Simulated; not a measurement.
Consider this model of amorphous zirconia (Zr$_{20}$O$_{40}$).

```xyz
60
Lattice="9.4415 -0.2972 -0.2507 -0.2972 8.9212 0.4256 -0.2507 0.4256 9.1376" Properties=species:S:1:pos:R:3 pbc="T T T"
Zr     4.3874     8.3757     1.5304
Zr     7.2342     1.7176     1.7461
Zr     7.0988     8.5797     8.7012
Zr     8.9509     5.3233     0.6590
Zr     5.9377     4.7398     1.1487
Zr     1.2756     5.6783     6.8874
Zr     8.9955     2.8071     8.2116
Zr     4.8677     6.0666     5.5070
Zr     5.7900     2.9386     7.0038
Zr     3.3357     8.8508     7.4464
Zr     2.6573     2.8313     5.7071
Zr     2.8718     5.4780     2.4291
Zr     0.9072     2.7825     2.8282
Zr     1.3658     0.2354     0.8692
Zr     7.7870     7.5247     3.0944
Zr     8.4875     1.0406     5.0530
Zr     7.6549     4.4334     4.4559
Zr     4.3412     2.0983     3.1379
Zr     3.0169     3.8752     8.7246
Zr     2.2087     8.2453     4.3548
O      2.2951     1.1542     2.5991
O      7.7344     5.4470     2.4392
O      8.0177     3.4375     0.6760
O      3.7955     2.1962     7.4062
O      0.9661     4.7999     2.1657
O      4.9224     2.6167     5.0879
O      5.1426     4.1840     8.5620
O      4.6422     7.6215     6.5104
O      3.2903     4.7753     6.4552
O      9.1822     1.0502     1.5232
O      0.9172     2.0370     4.8816
O      3.8932     3.8423     1.5499
O      1.8810     7.5621     6.4915
O      3.2096     6.2960     4.2693
O      6.0963     3.3340     2.7636
O     -0.2866     5.3172     8.1973
O      2.7535     3.5746     3.7484
O      4.9912     8.8072     8.7004
O     -0.0015     1.1219     8.2963
O      1.3155     3.4854     7.2031
O      4.7192     6.2972     1.7402
O      2.2241     7.4945     2.2653
O      7.0477     1.8932     8.4220
O      2.2931     5.7086     8.8047
O      7.8311     2.6813     6.0783
O      0.1275     8.2482     4.1665
O      5.1813     1.4750     1.2961
O      3.1271     0.8383     5.2432
O      8.4682     2.7936     3.3615
O      7.4879     8.6130     6.7618
O      9.0274     7.3743     1.0119
O     -0.0739     5.3787     5.3399
O      1.5665     2.5588     0.5893
O      4.1336     8.8962     3.5715
O      6.5575     6.4162     4.3480
O      6.6171     8.4449     1.6833
O      6.2858     4.6802     6.1169
O      7.3402     0.4585     3.5413
O      2.4881     9.1297     9.2977
O      6.8238     6.4781     9.0770
```

The numbers are results of PBE, scalar-relativistic without spin-orbit coupling (plane waves to 420 eV, PAW), not measurements.

The cell was made by melting and quenching with the CHGNet potential and then relaxed with DFT. O atoms were pushed apart under 1.9 Å during the dynamics, to hinder bonds among them. The hot cell started wider than the set density and was brought back towards it in steps. It is the lowest in DFT energy of 2 quenches. It is a model cell: composition and starting density were chosen by hand, and all elements were melted together. No dispersion term was used. Its density started from a set value of 4.91 and ended at 5.34 g/cm³. Cooling (nominally 600 K/ps over its main leg) ran many orders faster than in experiment, which tends to leave more defects and strain. One small periodic cell is one sample of the glass; other quenches scatter about these values. Volume and shape were free in the relaxation. On a 2×2×2 Γ-centred mesh force components of up to 0.12 eV/Å stay, since the relaxation ran on the zone centre alone.

Cut-offs for bonds: Zr-Zr 3.41 Å, Zr-O 2.64 Å, O-O 1.58 Å. Two cations that share two anions don't count as bonded, nor two that share one unless they lie closer than Zr-Zr 3.32 Å.

Problem. Give the coordination numbers, mean bond lengths and angles.

Solution. 
```yaml
Mean coordination of Zr by anions: 6.55 (2 with 5, 6 with 6, 11 with 7, 1 with 8)
Mean coordination of O: 3.27 (5 with 2, 19 with 3, 16 with 4)
Mean Zr-O bond: 2.172 Å (spread 0.124 Å, 131 counted)
Bond angle at Zr: mean 101.6°, spread 29.0°
Bond angle at O: mean 112.2°, spread 17.7°
```

Problem. List the pairs of like atoms that count as bonded by the rules above.

Solution. There are none by these rules.
